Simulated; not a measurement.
Levels about the gap of amorphous Zr20O43Al2 (65 atoms in a cell of 800 Å³, 5.33 g/cm³; zone centre alone, so wide bands show as single levels with stretches between that a denser mesh fills), at the geometry that PBE relaxed, where it gives 0.0 GPa on a denser mesh. The participation number counts the atoms over which a state spreads; weights are charges in smoothed Voronoi cells. The levels come from a single point, so bond lengths are those of that geometry. Method of the levels: PBE, scalar-relativistic without spin-orbit coupling. Sampling: the zone centre alone; Fermi-Dirac width 0.02 eV; no spin polarisation. At PBE the highest filled level is partly localised, over some 8 atoms, as band-tail states are; the filled levels below it spread more widely.

It comes from a melt-quench run on a machine-learned potential (CHGNet), relaxed afterwards by DFT. O atoms were pushed apart under 1.9 Å during the dynamics, to hinder bonds among them. The hot cell started wider than the set density and was brought back towards it in steps. It is the lowest in DFT energy of 2 quenches. It is a model cell: composition and starting density were chosen by hand, and all elements were melted together. No dispersion term was used. Its density started from a set value of 5.15 and ended at 5.33 g/cm³. Cooling (nominally 380 K/ps over its main leg) ran many orders faster than in experiment, which tends to leave more defects and strain. Values belong to this one cell and scatter from quench to quench. The volume was free in the relaxation, at fixed shape. Stress components on the final sampling reach 1.1 GPa.

| E - E(highest filled), eV | filling | participation number | largest on | weight O | weight Zr | weight Al |
|---|---|---|---|---|---|---|
| -0.40 | filled | 19.4 | O, 2 neighbours | 0.95 | 0.05 | 0.01 |
| -0.39 | filled | 22.4 | O, 3 neighbours | 0.95 | 0.05 | 0.00 |
| -0.35 | filled | 22.9 | O, 3 neighbours | 0.95 | 0.05 | 0.00 |
| -0.29 | filled | 15.7 | O, 3 neighbours | 0.94 | 0.05 | 0.00 |
| -0.24 | filled | 16.9 | O, 3 neighbours | 0.95 | 0.05 | 0.00 |
| -0.23 | filled | 15.7 | O, 3 neighbours | 0.94 | 0.05 | 0.01 |
| 0.00 | filled | 8.3 | O, 3 neighbours | 0.95 | 0.04 | 0.01 |
| 3.46 | empty | 12.4 | Zr, 7 neighbours | 0.34 | 0.66 | 0.00 |
| 3.54 | empty | 23.7 | Zr, 6 neighbours | 0.35 | 0.65 | 0.00 |
| 3.68 | empty | 23.5 | Zr, 8 neighbours | 0.34 | 0.65 | 0.00 |
| 3.74 | empty | 26.9 | Zr, 7 neighbours | 0.34 | 0.65 | 0.00 |
| 3.77 | empty | 28.6 | Zr, 6 neighbours | 0.34 | 0.66 | 0.00 |
| 3.83 | empty | 21.7 | Zr, 8 neighbours | 0.33 | 0.67 | 0.00 |
| 3.89 | empty | 31.5 | Zr, 7 neighbours | 0.35 | 0.65 | 0.00 |

Most localised among these is the filled level at +0.00 eV, on a O atom, which has 3 neighbours (Al 1.85 Å, Zr 2.05 Å, Zr 2.19 Å).
